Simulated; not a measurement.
Convergence study of the k-point mesh for Al₃Sc (P4mm, 4 atoms in the cell)

```xyz
4
Lattice="4.0877 0.0000 0.0000 0.0000 4.0877 0.0000 0.0000 0.0000 4.0877" Properties=species:S:1:pos:R:3 pbc="T T T"
Sc     0.0000     0.0000     0.0500
Al     0.0000     2.0438     2.0438
Al     2.0438     0.0000     2.0438
Al     2.0438     2.0438     0.0000
```

Level of theory: PBE, PAW files (plane waves).

Base settings: basis.ecutwfc = 30.9 Ry; kpoints.mp_grid.grid = 8 8 8; hamiltonian.xc = pbe; hamiltonian.pseudopotentials = {kind: paw} (the program's default PAW files); scf.occupations.method = fermi_dirac; scf.occupations.width = 0.0073 Ry.

The second cell is the first with its lattice scaled by 0.98.

Only quantities that move along the ladder and can be compared are tabulated.

The count of work is k-points × plane waves × bands × iterations; it is no time. Core times come from one kind of shared machine, to one figure; runs under 30 s give none.

The starting cell has typed, rounded lattice constants, without a prior relaxation at this level. Its lattice was rescaled by up to half a per cent. One atom was moved a little off its site on purpose. The program's pressure includes its estimate of the finite-basis (Pulay) stress.

| kpoints.mp_grid.grid | free energy less the last step's (meV/atom) | energy of the compressed cell less the first (meV/atom) | pressure (GPa) | largest difference of a force vector from the last step's (eV/Å) | count of work / last | core time / last (rough) |
|---|---|---|---|---|---|---|
| 2 2 2 | 341.14 | 36.19 | 3.92 | 0.079 | 0.0047 | – |
| 3 3 3 | 41.04 | 26.81 | 1.29 | 0.012 | 0.0041 | – |
| 4 4 4 | 23.55 | 27.92 | 1.54 | 0.006 | 0.012 | – |
| 5 5 5 | -3.06 | 26.13 | 1.19 | 0.010 | 0.012 | – |
| 6 6 6 | 1.58 | 26.51 | 1.27 | 0.001 | 0.027 | – |
| 7 7 7 | -0.56 | 26.44 | 1.24 | 0.002 | 0.027 | – |
| 8 8 8 | -0.18 | 26.87 | 1.31 | 0.002 | 0.051 | – |
| 9 9 9 | 0.63 | 26.86 | 1.31 | 0.000 | 0.051 | – |
| 10 10 10 | 0.22 | 26.74 | 1.29 | 0.002 | 0.086 | – |
| 11 11 11 | -0.15 | 26.73 | 1.29 | 0.000 | 0.086 | – |
| 12 12 12 | -0.11 | 26.79 | 1.30 | 0.001 | 0.13 | – |
| 14 14 14 | -0.10 | 26.77 | 1.29 | 0.000 | 0.20 | – |
| 16 16 16 | -0.03 | 26.74 | 1.29 | 0.000 | 0.28 | – |
| 17 17 17 | 0.00 | 26.74 | 1.29 | 0.000 | 0.28 | – |
| 19 19 19 | 0.02 | 26.74 | 1.29 | 0.000 | 0.37 | – |
| 21 21 21 | 0.01 | 26.74 | 1.29 | 0.000 | 0.49 | 0.5 |
| 24 24 24 | 0.00 | 26.74 | 1.29 | 0.000 | 0.80 | 1 |
| 26 26 26 | 0.00 | 26.74 | 1.29 | 0.000 | 1.0 | 1 |

Coarsest kpoints.mp_grid.grid that holds the forces within 0.005 eV/Å of the last step, with all finer ones: 6 6 6, at 0.027 of the last step's count of work; the step before is off by 0.010 eV/Å.

Coarsest kpoints.mp_grid.grid that holds the free energy within 5 meV/atom of the last step, with all finer ones: 5 5 5, at 0.012 of the last step's count of work; the step before is off by 24 meV/atom.

Coarsest kpoints.mp_grid.grid that holds the pressure within 0.5 GPa of the last step, with all finer ones: 3 3 3, at 0.0041 of the last step's count of work; the step before is off by 2.6 GPa.

The energy difference between the two cells stays within 1 meV/atom of the last step's from 5 5 5 on, the total only from 7 7 7 on: much of the error is common to both cells and cancels.

Keys are those of the program.
